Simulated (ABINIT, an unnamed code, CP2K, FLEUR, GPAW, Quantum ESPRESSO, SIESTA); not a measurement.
## WSi2 (P1, 3 atoms in the cell) computed with different codes at matched settings

Self-consistent single point, at a second geometry (lattice scaled by 0.98). First geometry:

```
CELL_PARAMETERS angstrom
     -1.60500     1.60500     3.91500
      1.60500    -1.60500     3.91500
      1.60500     1.60500    -3.91500
ATOMIC_POSITIONS crystal
  Si 0.66697 0.68321 0.02534
  Si 0.36399 0.30300 0.97961
  W  0.96903 0.01378 0.99505
```

Shared settings, as the unnamed code writes them: kpoints.mp_grid.grid = 7 7 9; scf.occupations.method = gaussian; scf.occupations.width = 0.136 eV. Potentials and cutoffs stand in the table.

| code | model | ΔF from the first geometry (meV/atom) | pressure (GPa) | largest force (eV/Å) | cutoff |
|---|---|---|---|---|---|
| unnamed code | PBE, default PAW files | 87.3 | 26.67 | 3.927 | 420 eV |
| ABINIT | PBE, norm-conserving pseudopotentials (PseudoDojo nc-sr-05 PBE standard) | 87.5 | 26.73 | 3.937 | 74 Ry |
| SIESTA | GGA PBE, numerical atomic orbitals TZP, PseudoDojo PBE standard norm-conserving potentials (rewritten from UPF to PSML) | 89.6 | 27.06 | 3.989 | grid 300 Ry |
| GPAW | PBE, GPAW PAW datasets PBE (gpaw-data 1.0.1) | 92.0 | 27.81 | 4.001 | 550 eV |
| CP2K | PBE, GPW, DZVP-MOLOPT-SR-GTH basis, GTH-PBE potentials (GTH_POTENTIALS) | 84.1 | 25.92 | 3.893 | grid 500 Ry |
| FLEUR | PBE, all-electron FLAPW (FLEUR), scalar-relativistic valence | – | – | 4.007 | Kmax 4 1/bohr |
| Quantum ESPRESSO | PBE, GBRV 1.5 ultrasoft (PBE) pseudopotentials | 87.3 | 25.23 | 3.934 | 40 Ry |

For Quantum ESPRESSO (by 1.4 GPa) the energy change implies a higher mean pressure, against the two pressures, than for the other programs: a sign of finite-basis (Pulay) stress.

Size of the force on each atom (eV/Å): Sizes of forces hide their directions.

```tsv
code	Si1	Si2	W3
unnamed code	0.958	3.927	3.405
ABINIT	0.959	3.937	3.419
SIESTA	0.959	3.989	3.448
GPAW	0.978	4.001	3.469
CP2K	0.963	3.893	3.354
FLEUR	0.976	4.007	3.453
Quantum ESPRESSO	0.961	3.934	3.413
```

A dash marks a value that a program does not give, or that is left out as unsure.

On the unnamed code's run: spin-orbit coupling is off. Spin polarisation is off.

The spread over the programs that give each value: ΔF from the first geometry within 7.9 meV/atom; pressure within 2.58 GPa; largest force within 0.114 eV/Å.

SIESTA and CP2K use small atom-centred bases, whose incompleteness enters pressures, forces and empty levels differently from a plane-wave cutoff. FLEUR treats all electrons, but the usual bases taken here (sphere radii, linearisation, local orbitals, empty states) were not tested for convergence, so the values are no reference for the others. The unnamed code's pressure is given at a fixed set of plane waves, as the other plane-wave codes print theirs; with its correction for the finite basis it is 26.72 GPa. In the pressure, GPAW (by 1.11) and Quantum ESPRESSO (by 1.46) lie more than 1 GPa from the median of the plane-wave programs.

The starting cell has typed, rounded lattice constants, without a prior relaxation at this level. Its atoms were displaced at random from the sites of space group no. 139. For this run, on top of that: lattice scaled by 0.98.

Keys are those of the unnamed code.
